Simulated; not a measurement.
Step 1 of the relaxation of H interstitial in orthorhombic SnSe, charge +1: positions (Å) and forces (eV/Å). Level of theory: PBE-D3(BJ), PAW (plane waves to 420 eV). 2×2×2 shifted k-points, no spin polarisation. The relaxation began from host sites, with small random moves. Other starts of this defect can end lower.

```
73
Lattice="11.5039 0.0000 0.0000 0.0000 12.5129 0.0000 0.0000 0.0000 13.1432" Properties=species:S:1:pos:R:3:forces:R:3 pbc="T T T"
Sn     1.3283     1.0005     0.3885    0.2728   -0.0880    0.0277
Sn     4.4042     3.1294     2.6074    0.2335   -0.0190    0.1973
Sn     7.1163     1.0414     1.7683   -0.0749   -0.0288   -0.0421
Sn    10.1255     3.0905     3.9191   -0.0846    0.0711    0.7511
Se     1.6024     3.1692     2.3209   -0.5735   -0.3167   -0.2162
Se     4.1024     1.0390     0.1134   -0.1418    0.0841    0.0966
Se     7.3864     3.1237     4.2727   -0.1001   -0.0085   -0.1054
Se     9.8948     1.0381     2.0293   -0.0455   -0.2010    0.0825
Sn     1.3549     1.0515     4.8044   -0.0384   -0.0853    0.0957
Sn     4.3953     3.1204     6.9886    0.0226    0.0115    0.0540
Sn     7.1116     1.0472     6.1437   -0.0199   -0.0411    0.0971
Sn    10.1574     3.1282     8.3414   -0.0458    0.0410   -0.0216
Se     1.6425     3.1290     6.6737   -0.0238   -0.0096   -0.0132
Se     4.1035     1.0377     4.4952   -0.0143    0.1323   -0.1190
Se     7.3894     3.1227     8.6454    0.0458    0.0272    0.0113
Se     9.8613     1.0517     6.4602    0.0193   -0.0861    0.0137
Sn     1.3610     1.0494     9.1858    0.0322    0.0018   -0.0096
Sn     4.3986     3.1352    11.3792   -0.0426   -0.0235   -0.0858
Sn     7.1000     1.0477    10.5326   -0.0746    0.0080   -0.0383
Sn    10.1636     3.0783    12.7515   -0.1856    0.2497   -0.4491
Se     1.6482     3.1344    11.0647    0.0110   -0.0473    0.0220
Se     4.1174     1.0401     8.8780   -0.0341    0.0146   -0.0171
Se     7.4004     3.1316    13.0273    0.2098   -0.0219    0.0675
Se     9.8560     1.0488    10.8440    0.1076    0.0359    0.0930
Sn     1.3599     5.2151     0.4811    0.0258    0.2278   -0.3629
Sn     4.3893     7.2963     2.6164    0.0810    0.0449   -0.0123
Sn     7.1021     5.2195     1.7648   -0.1694    0.0421   -0.0268
Sn    10.1399     7.2988     3.9569   -0.0019    0.0675    0.1312
Se     1.6474     7.3013     2.2949   -0.0424    0.0170    0.0963
Se     4.1140     5.2143     0.1029   -0.1171   -0.0491    0.1339
Se     7.3850     7.3013     4.2688    0.0146   -0.0033    0.0076
Se     9.8221     5.1894     2.1169    0.1893    0.2162   -0.1563
Sn     1.3608     5.2096     4.7964   -0.0606    0.0779    0.1257
Sn     4.3965     7.3020     7.0014   -0.0057    0.0007    0.0238
Sn     7.1021     5.2163     6.1571    0.0748    0.0337    0.0336
Sn    10.1540     7.2981     8.3338   -0.0308   -0.0631    0.0005
Se     1.6473     7.3011     6.6894   -0.0379   -0.0048   -0.0675
Se     4.1168     5.2111     4.4977   -0.0374   -0.0867   -0.1064
Se     7.3890     7.2970     8.6437    0.0440    0.0245    0.0012
Se     9.8707     5.2139     6.4577   -0.0475    0.0020   -0.0105
Sn     1.3583     5.2102     9.1912   -0.0308    0.0256   -0.0319
Sn     4.3985     7.3034    11.3816   -0.0313    0.0364   -0.0558
Sn     7.1060     5.2146    10.5225    0.0092   -0.0300   -0.0198
Sn    10.1522     7.3073    12.7212    0.0089   -0.0469   -0.0403
Se     1.6349     7.2976    11.0580    0.0429   -0.0138    0.0761
Se     4.1013     5.2125     8.8738    0.0506   -0.0173   -0.0038
Se     7.3915     7.3057    13.0263    0.0007   -0.0778    0.0402
Se     9.8672     5.2074    10.8375    0.0417   -0.1178    0.1930
Sn     1.3622     9.3809     0.4259   -0.0144    0.0268   -0.0523
Sn     4.4032    11.4761     2.6120   -0.0323   -0.0687    0.0002
Sn     7.1107     9.3782     1.7638   -0.0375    0.0185    0.0397
Sn    10.1519    11.4744     3.9526   -0.0232   -0.1399    0.0810
Se     1.6357    11.4683     2.3080    0.0270    0.0385   -0.0766
Se     4.1108     9.3925     0.1154    0.0071   -0.0195    0.0127
Se     7.3934    11.4788     4.2725    0.0348   -0.0106   -0.0656
Se     9.8593     9.3761     2.0797    0.0320    0.0567    0.0098
Sn     1.3495     9.3914     4.8016    0.0402   -0.0308    0.0766
Sn     4.3926    11.4668     7.0003    0.0356    0.0151    0.0101
Sn     7.0992     9.3871     6.1530   -0.0084   -0.0005   -0.0049
Sn    10.1528    11.4626     8.3432   -0.0358    0.0430   -0.0670
Se     1.6433    11.4674     6.6911   -0.0576    0.0610   -0.0799
Se     4.1085     9.3791     4.4852   -0.0343    0.0368   -0.0076
Se     7.3937    11.4698     8.6600    0.0311    0.0001   -0.0185
Se     9.8570     9.3819     6.4673    0.0309    0.0396   -0.0844
Sn     1.3556     9.3794     9.1907    0.0082   -0.0444   -0.0422
Sn     4.4035    11.4728    11.3790    0.0113   -0.0433   -0.0434
Sn     7.1156     9.3832    10.5280   -0.0853   -0.0020   -0.0168
Sn    10.1404    11.4740    12.7230   -0.0187   -0.1264   -0.0539
Se     1.6493    11.4656    11.0619   -0.0121    0.0972    0.0823
Se     4.1121     9.3912     8.8790   -0.0076   -0.0199    0.0174
Se     7.3910    11.4745    13.0247   -0.0049    0.0225    0.0520
Se     9.8549     9.3833    10.8466    0.0870    0.0338    0.0471
H     11.0092     3.0943     1.7591    0.6009    0.0108   -0.2767
```

The cell's energy here lies 1.10 eV above the relaxed end, reached after 12 steps.
